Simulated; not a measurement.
Consider BeSe in the zinc blende structure (space group F-43m, No. 216; a = 5.1289 Å). Axes: x, y, z lie along the cube axes.

Structures relaxed with PBEsol (PAW; 420 eV plane waves; spin-orbit coupling left out).

Base:

Simulated powder pattern, Cu Kα1, λ = 1.54056 Å (kinematic, ideal powder, no thermal factors, no anomalous dispersion; the 8 strongest lines at most, above 2 %, up to 2θ = 90°):

```csv
2θ (°),I/Imax (%),hkl
30.16,100,(111)
34.96,42,(200)
50.27,40,(220)
59.75,41,(311)
62.70,10,(222)
73.85,6.4,(400)
81.78,17,(331)
84.39,13,(420)
```

After one change:

Simulated powder pattern, Cu Kα1, λ = 1.54056 Å (kinematic, ideal powder, no thermal factors, no anomalous dispersion; the 8 strongest lines at most, above 2 %, up to 2θ = 90°):

```csv
2θ (°),I/Imax (%)
30.22,100
34.81,14
35.14,28
50.30,27
50.54,13
59.59,14
60.03,27
81.86,11
```

Name the change that was made.
A. biaxial strain +1.50 %, plane normal [001], relaxed out of plane
B. biaxial strain −1.00 %, plane normal [001], relaxed out of plane
C. biaxial strain −0.50 %, plane normal [001], relaxed out of plane
D. biaxial strain +2.00 %, plane normal [001], relaxed out of plane

C, biaxial strain −0.50 %, plane normal [001], relaxed out of plane. Its volume per atom is 16.76 Å³ against 16.86 Å³, and its space group is I-4m2 (No. 119).

No phonon test of stability was made.
